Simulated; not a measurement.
The parent structure is MgB$_{2}$ (space group P6/mmm, No. 191; relaxed with 0.1 eV smearing).

```
CELL_PARAMETERS angstrom
      3.07530     0.00000     0.00000
     -1.53765     2.66329     0.00000
      0.00000     0.00000     3.52482
ATOMIC_POSITIONS crystal
  Mg 0.00000 0.00000 0.00000
  B  0.66667 0.33333 0.50000
  B  0.33333 0.66667 0.50000
```

Cartesian axes are those of the cell as printed.

Calculations: PBE (plane waves to 420 eV, PAW, no spin-orbit coupling).

Before the change:

The shortest interatomic distance is 1.776 Å. The band gap is zero.

It is then changed as follows: the cell is compressed by 0.50 % along x with no lateral relaxation, atoms relaxed at fixed cell.

Question: How does this affect the stress?

Answer: The stress (xx, yy, zz, yz, xz, xy; compression positive) is (2.2, 0.3, 0.2, 0.0, 0.0, 0.0) GPa.

Question: Estimate the effect on the shortest interatomic distance.

Answer: The shortest interatomic distance falls by 0.0054 Å, from 1.776 Å to 1.770 Å.

Question: Estimate the effect on the energy relative to the base.

Answer: The energy increases by 0.3 meV/atom.

Question: Estimate the effect on the band gap.

Answer: The band gap remains zero.

The cells carry an imposed strain or load. Stability against distortions was not tested. The final runs are not spin-polarised.

The program is a code for electronic structure.
